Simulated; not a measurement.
Band offsets of GaN less AlN at a (10-10) junction, both in the wurtzite type on the lattice of SiC, plain interfaces, from a 4/4 superlattice relaxed at PBE. Every level ran on that geometry; hybrids on coarser meshes.

Levels used, each named beside its values: PBE (plane waves to 420 eV, PAW); r2SCAN (plane waves to 500 eV, PAW); PBE with spin-orbit coupling (plane waves to 420 eV, PAW); HSE06 (plane waves to 420 eV, PAW); HSE06 with spin-orbit coupling (plane waves to 420 eV, PAW). Geometries and values that name no level are of the first. Values not marked SOC have no spin–orbit coupling; PBE gaps are too small against experiment. Its k-point mesh 8×5×1, Fermi–Dirac width 0.01 eV. HSE06 ran on meshes of its own (6×4×4, 6×4×1, 6×4×3); its edges and gaps are taken over the mesh and over extra points off it, mostly where PBE has its edges.

```
level                             valence offset (eV)  conduction offset (eV)  alignment
--------------------------------  -------------------  ----------------------  ---------
PBE                                             +0.91                   -1.32     type I
r2SCAN                                          +0.96                   -1.49     type I
PBE+SOC                                         +0.91                   -1.32     type I
HSE06 edges, PBE line-up                            ?                       ?          ?
HSE06                                               ?                       ?          –
HSE06+SOC edges, PBE+SOC line-up                    ?                       ?          ?
```

### Question
Some entries are withheld; supply them.

### Answer

- HSE06 edges, PBE line-up, valence offset (eV): +0.99
- HSE06 edges, PBE line-up, conduction offset (eV): -1.31
- HSE06 edges, PBE line-up, alignment: type I
- HSE06, valence offset (eV): +0.94
- HSE06, conduction offset (eV): -1.36
- HSE06+SOC edges, PBE+SOC line-up, valence offset (eV): +0.99
- HSE06+SOC edges, PBE+SOC line-up, conduction offset (eV): -1.31
- HSE06+SOC edges, PBE+SOC line-up, alignment: type I

Against the last row, PBE's valence offset differs by -0.08 eV and its conduction offset by -0.01 eV (PBE less that row).
